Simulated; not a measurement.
A periodic model of liquid or glassy (it is in mid-quench) Ti20Al18C12: The frame is taken from the quench, at a set temperature of 2392 K (mean kinetic temperature of the ramp that ends there 2844 K), run with the CHGNet potential and a short-range wall. The volume is set by the preparation, not predicted. It is a model cell: composition and starting density were chosen by hand, and all elements were melted together. Levels lie close to the Fermi energy in this frame, and no moments were tried. The stretch lasted under a few ps.

```xyz
50
Lattice="8.8806 0.0000 0.0000 0.0000 8.8806 0.0000 0.0000 0.0000 8.8806" Properties=species:S:1:pos:R:3 pbc="T T T"
Ti     0.5175     0.9964     7.9972
Ti     7.3059     3.9844     4.0094
Ti     3.5828     4.1794     3.6714
Ti     5.4867     5.9676     5.0194
Ti     2.1047     3.5371     0.9609
Ti     4.5791     4.2759     6.8924
Ti     6.1548     2.9004     8.8512
Ti     7.1834     5.2365     7.3846
Ti     6.6947     0.7798     2.1774
Ti     7.4255     2.1876     6.2936
Ti     4.1417     1.8328     1.7866
Ti     1.0641     2.5274     5.1053
Ti     1.6459     1.0090     2.2027
Ti     1.2498     5.5743     2.5651
Ti     7.5220     7.0182     3.4898
Ti     5.2236     1.9960     4.7616
Ti     7.6284     7.9533     6.0067
Ti     5.5735     4.7218     1.6237
Ti     0.4978     5.2868     5.3031
Ti     8.2254     3.1247     1.4481
Al     2.7416     8.1398     8.1928
Al     4.7314     8.6061     0.7564
Al     5.2562     0.5499     6.8065
Al     0.9112     7.9735     4.7162
Al     8.2906     5.8296     0.8080
Al     8.5242     0.9028     3.9068
Al     5.3163     8.5267     3.6891
Al     3.2757     1.9006     8.0284
Al     7.3443     8.4171     0.1333
Al     0.2240     3.7986     7.9099
Al     2.9811     7.1863     2.4442
Al     3.1362     1.0026     4.9097
Al     5.4062     6.9483     7.8223
Al     2.1695     5.0788     7.0603
Al     3.2942     6.9772     5.6897
Al     0.6601     7.0919     7.4390
Al     0.9246     7.7130     1.0794
Al     3.1987     5.6134     0.5174
C      8.6636     8.5950     2.3349
C      2.4796     2.7863     3.0598
C      7.6166     6.1955     5.6107
C      7.1735     2.3771     3.2661
C      5.5199     6.3035     3.0946
C      7.8429     1.4730     8.6972
C      1.3296     3.5138     2.9924
C      4.0292     3.4503     0.2504
C      6.1227     3.8427     5.8753
C      0.4707     0.5923     5.6294
C      1.2241     2.1075     0.7182
C      5.7911     2.5704     2.6227
```

Calculation: PBE, scalar-relativistic without spin-orbit coupling (plane waves to 420 eV, PAW). Sampling: one k-point at (1/4, 1/4, 1/4); Fermi-Dirac width 0.1 eV; no spin polarisation. One k-point is coarse where levels lie close to the Fermi energy, as here: forces can move by some tenths of an eV/Å on a denser mesh.

Question: What static pressure (without the ions' kinetic part) does the frame have on this sampling and cutoff?

Answer: 10.27 GPa

Question: List the forces that the calculation returns.

Answer: 
| atom | Fx | Fy | Fz |
|---|---|---|---|
| Ti1 | 3.66 | -1.42 | -1.90 |
| Ti2 | -0.16 | 4.97 | 2.45 |
| Ti3 | 0.73 | 2.20 | 1.40 |
| Ti4 | 1.34 | -0.64 | 0.77 |
| Ti5 | 1.79 | 3.46 | 0.65 |
| Ti6 | -0.76 | -0.52 | 1.68 |
| Ti7 | -0.73 | -1.47 | -0.79 |
| Ti8 | -0.71 | -0.48 | -1.33 |
| Ti9 | 1.46 | 0.00 | -2.58 |
| Ti10 | 0.47 | 0.17 | 1.00 |
| Ti11 | -0.50 | 2.17 | 2.30 |
| Ti12 | 1.71 | 1.06 | 0.83 |
| Ti13 | -0.67 | -1.44 | 1.32 |
| Ti14 | -1.79 | -1.39 | 1.54 |
| Ti15 | 0.73 | -0.35 | -1.70 |
| Ti16 | 3.48 | 3.07 | -0.57 |
| Ti17 | -1.44 | 4.28 | 0.76 |
| Ti18 | -0.11 | 1.31 | 0.27 |
| Ti19 | 0.16 | 0.80 | -0.70 |
| Ti20 | 0.94 | -0.90 | 0.74 |
| Al21 | 1.18 | 0.62 | -0.57 |
| Al22 | 0.88 | -1.01 | -0.01 |
| Al23 | -0.01 | -1.12 | 0.52 |
| Al24 | 3.17 | -3.91 | -1.90 |
| Al25 | -1.27 | -1.52 | -0.09 |
| Al26 | -2.68 | 1.13 | -0.96 |
| Al27 | -2.05 | -2.46 | 1.52 |
| Al28 | -0.13 | 0.05 | -0.45 |
| Al29 | 0.18 | -1.33 | -1.75 |
| Al30 | 0.35 | -1.04 | -0.72 |
| Al31 | 2.93 | 1.77 | 1.60 |
| Al32 | -1.77 | -1.86 | -0.11 |
| Al33 | -0.89 | -0.16 | -0.25 |
| Al34 | 0.46 | -0.46 | 0.80 |
| Al35 | -0.81 | 0.45 | -0.22 |
| Al36 | -0.92 | -0.61 | 0.09 |
| Al37 | 0.19 | -0.16 | -0.53 |
| Al38 | 1.03 | 1.04 | -0.95 |
| C39 | -1.04 | 0.67 | 1.36 |
| C40 | 1.48 | -4.10 | -0.82 |
| C41 | -1.01 | -3.22 | -1.65 |
| C42 | -1.07 | -3.69 | -1.57 |
| C43 | -0.02 | -0.56 | -0.77 |
| C44 | -4.82 | 2.14 | 1.46 |
| C45 | -2.00 | 2.31 | 1.04 |
| C46 | 1.56 | -0.17 | -0.45 |
| C47 | 0.46 | -0.33 | -1.24 |
| C48 | -1.87 | 3.50 | 2.94 |
| C49 | -2.85 | -3.45 | -2.84 |
| C50 | 1.75 | 2.59 | 0.38 |
(forces in eV/Å)
